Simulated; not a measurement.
A 107-atom cell of Zr vacancy in ZrB2 (P6/mmm), charge 0, off equilibrium (a step of a relaxation). The numbers are results of PBE, PAW (plane waves to 420 eV), not measurements. 4×3×4 shifted k-points, no spin polarisation. The relaxation began from host sites. No random moves were made, so the site's symmetry is held.

```
107
Lattice="9.514 0.000 0.000 0.000 10.986 0.000 0.000 0.000 10.623" Properties=species:S:1:pos:R:3 pbc="T T T"
Zr     1.540     2.660     0.000
B      0.000     1.810     1.770
B      0.000     3.642     1.774
B      1.569     0.905     1.770
B      1.580     4.572     1.760
Zr     0.000     0.000     3.552
Zr     1.579     2.737     3.542
B      0.000     1.831     5.312
B      0.000     3.664     5.312
B      1.586     0.916     5.312
B      1.588     4.578     5.312
Zr     0.000     0.000     7.071
Zr     1.579     2.737     7.082
B      0.000     1.810     8.854
B      0.000     3.642     8.849
B      1.569     0.905     8.853
B      1.580     4.572     8.864
Zr     0.000     5.493     0.000
Zr     1.540     8.327     0.000
B      0.000     7.344     1.774
B      0.000     9.176     1.770
B      1.580     6.414     1.760
B      1.569    10.081     1.770
Zr     0.000     5.493     3.539
Zr     1.579     8.249     3.542
B      0.000     7.322     5.312
B      0.000     9.155     5.312
B      1.588     6.408     5.312
B      1.586    10.071     5.312
Zr     0.000     5.493     7.084
Zr     1.579     8.249     7.082
B      0.000     7.344     8.849
B      0.000     9.176     8.854
B      1.580     6.414     8.864
B      1.569    10.081     8.853
Zr     3.077     0.000     0.000
Zr     4.757     2.733     0.000
B      3.159     1.817     1.776
B      3.166     3.651     1.764
B      4.757     0.914     1.758
B      4.757     4.573     1.769
Zr     3.165     0.000     3.537
Zr     4.757     2.757     3.539
B      3.172     1.831     5.312
B      3.173     3.662     5.312
B      4.757     0.915     5.312
B      4.757     4.580     5.312
Zr     3.165     0.000     7.086
Zr     4.757     2.757     7.084
B      3.159     1.817     8.847
B      3.166     3.651     8.860
B      4.757     0.914     8.866
B      4.757     4.573     8.854
Zr     3.191     5.493     0.000
Zr     4.757     8.253     0.000
B      3.166     7.336     1.764
B      3.159     9.169     1.776
B      4.757     6.413     1.769
B      4.757    10.072     1.758
Zr     3.163     5.493     3.534
Zr     4.757     8.229     3.539
B      3.173     7.324     5.312
B      3.172     9.155     5.312
B      4.757     6.407     5.312
B      4.757    10.071     5.312
Zr     3.163     5.493     7.089
Zr     4.757     8.229     7.084
B      3.166     7.336     8.860
B      3.159     9.169     8.847
B      4.757     6.413     8.854
B      4.757    10.072     8.866
Zr     6.438     0.000     0.000
Zr     7.974     2.660     0.000
B      6.356     1.817     1.776
B      6.349     3.651     1.764
B      7.945     0.905     1.770
B      7.934     4.572     1.760
Zr     6.350     0.000     3.537
Zr     7.936     2.737     3.542
B      6.342     1.831     5.312
B      6.342     3.662     5.312
B      7.929     0.916     5.312
B      7.927     4.578     5.312
Zr     6.350     0.000     7.086
Zr     7.936     2.737     7.082
B      6.356     1.817     8.847
B      6.349     3.651     8.860
B      7.945     0.905     8.853
B      7.934     4.572     8.864
Zr     6.324     5.493     0.000
Zr     7.974     8.327     0.000
B      6.349     7.336     1.764
B      6.356     9.169     1.776
B      7.934     6.414     1.760
B      7.945    10.081     1.770
Zr     6.352     5.493     3.534
Zr     7.936     8.249     3.542
B      6.342     7.324     5.312
B      6.342     9.155     5.312
B      7.927     6.408     5.312
B      7.929    10.071     5.312
Zr     6.352     5.493     7.089
Zr     7.936     8.249     7.082
B      6.349     7.336     8.860
B      6.356     9.169     8.847
B      7.934     6.414     8.864
B      7.945    10.081     8.853
```

**Question.** Which atoms (counted from 1) feel the largest forces, and how much energy is released from this step to the end of the relaxation?

**Answer.** 
| atom | Fx | Fy | Fz | size (eV/Å) |
|---|---|---|---|---|
| Zr36 | 1.10 | 0.00 | 0.00 | 1.10 |
| Zr72 | -1.10 | 0.00 | 0.00 | 1.10 |
| Zr19 | 0.46 | -0.87 | 0.00 | 0.98 |
| Zr1 | 0.46 | 0.87 | 0.00 | 0.98 |
| Zr73 | -0.46 | 0.87 | 0.00 | 0.98 |
| Zr91 | -0.46 | -0.87 | 0.00 | 0.98 |
From this step to the end, relaxation lowers the energy by 0.21 eV. This step overshot and lies above the start: from the host sites, the whole relaxation releases only 0.14 eV.
